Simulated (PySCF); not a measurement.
PySCF 2.14.0, R2SCAN/def2-svp, df: Y(F)2(Cp) ([F][Y+][F].c1cc[cH-]c1), 13 atoms. The geometry is a generated start, not checked to be a minimum at this level.

```
Item                                                Result
-------------------------  -------------------------------
task                                                energy
method                                              r2scan
basis                                             def2-svp
two-electron scheme                        density fitting
mol.max_memory                                     3000 MB
mf.max_cycle                                           100
mf.conv_tol                                1e-09 (default)
mf.grids.level                                 3 (default)
effective core potentials  those of the basis set, past Kr
basis functions                                        154
grid points                                         170032
```

```xyz
13

Y     -1.0675     0.4135     1.0048
F     -2.4795    -0.6766     1.5151
F     -1.1731     2.1200     1.7227
C      0.5521     0.9849    -0.7282
C     -0.3577     0.0385    -1.2855
C     -0.1794    -1.1935    -0.5935
C      0.8026    -0.9990     0.4185
C      1.2615     0.3506     0.3260
H      0.7690     1.9658    -1.1292
H     -0.9077     0.1633    -2.2127
H     -0.6181    -2.1421    -0.8708
H      1.2771    -1.7887     0.9911
H      2.1207     0.7632     0.8414
```

Charge 0 and multiplicity 1 are set for this test and not shown to be the ground state.

With the defaults (mf.DIIS = CDIIS, mf.diis = true, mf.damp = 0, mf.diis_start_cycle = 1, mf.level_shift = 0, mf.init_guess = minao, mf.diis_damp = 0, mf.diis_space = 8) it converges in 15 Fock builds. One run each on 2 threads, 1 BLAS thread, with these changes:
- mf.diis_space = 3
- mf.diis = false
- mf.diis_damp = 0.3
- mf.diis_space = 5
- mf.diis_space = 20
- mf.DIIS = EDIIS
- mf.level_shift = 0.3 Hartree
- mf.init_guess = atom
- mf.damp = 0.7, mf.diis_start_cycle = 8

Q: Name the settings that don't reach the solution of the defaults.

A: No convergence: mf.DIIS = EDIIS; mf.diis = false (the run ends without SCF convergence in 100 cycles). The rest reach the solution of the defaults.

```json
[
 {"setting": "mf.init_guess = atom", "Fock builds": "14", "end": "same solution"},
 {"setting": "mf.diis_damp = 0.3", "Fock builds": "14", "end": "same solution"},
 {"setting": "the defaults", "Fock builds": "15", "end": "same solution"},
 {"setting": "mf.diis_space = 20", "Fock builds": "15", "end": "same solution"},
 {"setting": "mf.damp = 0.7, mf.diis_start_cycle = 8", "Fock builds": "16", "end": "same solution"},
 {"setting": "mf.level_shift = 0.3 Hartree", "Fock builds": "16", "end": "same solution"},
 {"setting": "mf.diis_space = 5", "Fock builds": "17", "end": "same solution"},
 {"setting": "mf.diis_space = 3", "Fock builds": "22", "end": "same solution"},
 {"setting": "mf.DIIS = EDIIS", "Fock builds": "101", "end": "no convergence"},
 {"setting": "mf.diis = false", "Fock builds": "101", "end": "no convergence"}
]
```
